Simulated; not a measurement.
This concerns the formation energy of Si2N2O (Cmc2₁) from the elements. Reaction: 2 Si (diamond) + 1/2 O2 (gas) + N2 (gas) → Si2N2O (Cmc2₁). The sign is products less reactants. The value is per atom of the solid.

Si2N2O (Cmc2₁), 10 atoms in the cell, k-point mesh 8×8×8 on the run's own vectors.
```cif
data_N4O2Si4
_chemical_formula_sum 'Si4 N4 O2'
_space_group_name_H-M_alt 'P 1'
_space_group_IT_number 1
_cell_length_a 4.89672
_cell_length_b 5.27057
_cell_length_c 5.27057
_cell_angle_alpha 116.481
_cell_angle_beta 90.000
_cell_angle_gamma 90.000
loop_
_space_group_symop_operation_xyz
  'x, y, z'
loop_
_atom_site_label
_atom_site_type_symbol
_atom_site_fract_x
_atom_site_fract_y
_atom_site_fract_z
_atom_site_occupancy
Si1 Si 0.72909 0.02656 0.67261 1
Si2 Si 0.22909 0.97344 0.32739 1
Si3 Si 0.72909 0.67261 0.02656 1
Si4 Si 0.22909 0.32739 0.97344 1
N1 N 0.38488 0.09575 0.65717 1
N2 N 0.88488 0.90425 0.34283 1
N3 N 0.38488 0.65717 0.09575 1
N4 N 0.88488 0.34283 0.90425 1
O1 O 0.77932 0.79016 0.79016 1
O2 O 0.27932 0.20984 0.20984 1
```

Si (diamond, Fd-3m), 2 atoms in the cell, k-point mesh 10×10×10 on the run's own vectors. Conventional cell: a = 5.4700 Å, b = 5.4700 Å, c = 5.4700 Å, α = 90.00°, β = 90.00°, γ = 90.00°.

An isolated O2 molecule (triplet) in a box of 11 × 11 × 13 Å.

An isolated N2 molecule (singlet) in a box of 11 × 11 × 13 Å.

Plane-wave PAW calculations with the program, its default PAW set, cutoff 420 eV. The structures are at rest with PBE; other levels are single points on them. HSE06 runs on coarser k-point meshes, mended by the PBE difference between the two meshes. Neutral cells; Fermi-Dirac smearing of at most 0.05 eV in the solids, energies taken to zero width. The lattices are those relaxed with PBE, so at other levels the solids can be strained. A dispersion term (D3(BJ), or D4 for r2SCAN) was computed beside these levels and is taken off wherever the name lacks it. Nuclei at rest; no vibrational terms. Cells are local rest points, mostly with their start's symmetry.

Task: Give the value at the level HSE06.

Result: -1.74 eV/atom, for 2 Si (diamond) + 1/2 O2 (gas) + N2 (gas) → Si2N2O (Cmc2₁).
